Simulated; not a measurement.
Gap of wurtzite GaAs, (0001) cell, strained to GaAs +2.0% (GaAs held in this type, which need not be the stable form; held in plane at the lattice of GaAs strained by +2 %), on one geometry relaxed at PBE.

Values marked by level come from r2SCAN (plane waves to 500 eV, PAW); HSE06 (plane waves to 420 eV, PAW). Geometries and values that name no level are of the first. Scalar-relativistic, without spin–orbit coupling. Its k-point mesh 9×9×5, Fermi–Dirac width 0.01 eV. HSE06 ran on meshes of its own (6×6×3); its edges and gaps are taken over the mesh and over extra points off it, mostly where PBE has its edges.

```json
[
 {"level": "r2SCAN", "gap (eV)": "…"},
 {"level": "HSE06", "gap (eV)": "0.80"}
]
```

Question: Some entries are withheld; supply them.

Answer: 
- r2SCAN, gap (eV): 0.45
